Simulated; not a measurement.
Nb2O5, response to strain

Base system: Nb$_{2}$O$_{5}$ (space group C2/c, No. 15).

```
CELL_PARAMETERS angstrom
      6.39352    -2.44326     0.00000
      6.39352     2.44326     0.00000
     -1.37711     0.00000     5.37817
ATOMIC_POSITIONS crystal
  Nb 0.61795 0.10078 0.24543
  Nb 0.38205 0.89922 0.75457
  Nb 0.89922 0.38205 0.25457
  Nb 0.10078 0.61795 0.74543
  O  0.27600 0.13526 0.12799
  O  0.72400 0.86474 0.87201
  O  0.86474 0.72400 0.37201
  O  0.13526 0.27600 0.62799
  O  0.10577 0.89423 0.75000
  O  0.89423 0.10577 0.25000
  O  0.66271 0.55871 0.97660
  O  0.33729 0.44129 0.02340
  O  0.44129 0.33729 0.52340
  O  0.55871 0.66271 0.47660
```

Cartesian axes are those of the cell as printed.

Strains are applied to the cell and any free atomic positions relax.

The values are results of PBEsol, without spin-orbit coupling, not measurements.

Notes on the quantities. band gap: an upper bound: an edge found on the path is not a true extremum; the base alone; pressure: mean of the normal stresses, compression positive; energy relative to the base: free energy F.

```tsv
change	band gap	pressure	energy relative to the base	largest internal atomic displacement	volume per atom
base	2.61 eV	0.00 GPa	0 meV/atom	–	12.00 Å³
uniaxial strain ε_xx = +1.24 %	2.51 eV	-1.86 GPa	+1.6 meV/atom	0.028 Å	12.15 Å³
uniaxial strain ε_xx = +1.99 %	2.45 eV	___	___	___	12.24 Å³
tensor shear ε_xz = −0.60 %	2.61 eV	-0.32 GPa	+0.3 meV/atom	0.013 Å	12.00 Å³
```

Task: Some entries are withheld; estimate them.

Result: 
- uniaxial strain ε_xx = +1.99 %, pressure: -2.96 GPa
- uniaxial strain ε_xx = +1.99 %, energy relative to the base: +4.1 meV/atom
- uniaxial strain ε_xx = +1.99 %, largest internal atomic displacement: 0.043 Å

No phonon test of stability was made.
